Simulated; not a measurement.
Surface energy of the (111) surface of Ti3AlC in its 1x1 cell (cut with top plane Al + 3 Ti, bottom plane C), outermost plane spacing 1.21 Å in the ideal cut, worked from total energies, which count from the potentials' own zero.

All values below come from PBE (plane waves to 420 eV, PAW).

Model: 25-atom slab, C5Al5Ti15, 10.9 Å thick at the start, 8x8x1 mesh, Fermi-Dirac 0.1 eV, dipole correction, all atoms relaxed; symmetry of the start imposed; no spin, no spin-orbit, no U.

```csv
quantity,value
"slab, C5Al5Ti15",-41442.8192 eV
"bulk cell, CAlTi3, on the slab's in-plane mesh",-8290.4636 eV
area of one face,30.249 Å²
```

### Question
What surface energy follows, as the mean over the slab's two faces?

### Answer
the slab holds N = 5 bulk cells, so E(slab) − N·E(bulk) = 9.499 eV. Divided by 2A = 60.50 Å² this is 157.0 meV/Å², and with 1 eV/Å² = 16.02 J/m², γ = 2.52 J/m².
